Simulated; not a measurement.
Response to strain in TaN

Consider TaN in the rock salt structure (space group Fm-3m, No. 225; a = 4.416 Å; relaxed with 0.1 eV smearing). Axes: x, y, z lie along the cube axes.

Strains are applied to the cell and any free atomic positions relax; under biaxial strain the out-of-plane vector relaxes too.

Level of theory: PBE, no SOC, earlier PAW set.

Candidates:
(a) tensor shear ε_xz = −1.56 %
(b) tensor shear ε_xy = −1.25 %
(c) uniaxial strain ε_zz = −1.31 %
(d) strain tensor (xx, yy, zz, yz, xz, xy) = (+0.64, +1.80, −0.83, +0.31, −0.43, +1.24) %
(e) biaxial strain −3.63 %, plane normal [001], relaxed out of plane

Notes on the quantities. energy relative to the base: free energy F.

Order them by energy relative to the base, lowest first.

(b) tensor shear ε_xy = −1.25 % (+1.4 meV/atom), (a) tensor shear ε_xz = −1.56 % (+2.1 meV/atom), (c) uniaxial strain ε_zz = −1.31 % (+4.4 meV/atom), (d) strain tensor (xx, yy, zz, yz, xz, xy) = (+0.64, +1.80, −0.83, +0.31, −0.43, +1.24) % (+10 meV/atom), (e) biaxial strain −3.63 %, plane normal [001], relaxed out of plane (+80 meV/atom)

Stability against distortions was not tested. All final runs are without spin polarisation. This is not the structure that TaN has at room temperature and ambient pressure.
